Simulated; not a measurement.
Consider a (001) superlattice of 4 unit cells of SrSnO3 and 4 of BaSnO3 (both in the cubic perovskite type), in-plane lattice that of BaSnO3 strained by -1 %; the cell holds Sr4O24Sn8Ba4 (SrSnO3 held in this type, which need not be the stable form; untilted and non-polar, as the cell's symmetry holds it, where a distortion can lie lower). Offsets are the edge of BaSnO3 less that of SrSnO3.

Method: PBE (plane waves to 420 eV, PAW). Scalar-relativistic, without spin–orbit coupling. Its k-point mesh 8×8×1, Fermi–Dirac width 0.01 eV.

Q: Predict its period, gap and band alignment.

A: 
- period = 33.17 Å
- in-plane lattice vector = 4.134 Å
- strain of bulk SrSnO3 held on this lattice, in plane and along the normal = +0.66 %, then -0.36 %
- strain of bulk BaSnO3 held on this lattice, in plane and along the normal = -1.00 %, then +0.63 %
- PBE gap of the superlattice over the mesh and listed points off it = 0.62 eV
- valence offset, BaSnO3 less SrSnO3 (PBE) = -0.25 eV
